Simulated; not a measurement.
AlP (F-43m), PBEsol with spin-orbit coupling, rigid bands: N_v = 5.53e19 cm⁻³ at 300 K and a hole conductivity mass of 0.685 mₑ.

Q: For 1e17 holes per cm³ at 300 K, place the Fermi level, estimate the Seebeck coefficient of a parabolic band with constant τ, and give mobility and conductivity for τ = 10 fs.

A: The level lies k_BT ln(N_v/p) = 0.163 eV above the valence-band maximum. S ≈ +(k_B/e)[ln(N_v/p) + 5/2] = 760 μV/K, against 794 μV/K from the full bands (mean over directions). μ = eτ/m = 25.7 cm²/(V·s) and σ = peμ = 0.411 S/cm. τ is assumed, not computed.

Band transport and this doping are assumed; polarons and phonon drag are left out.
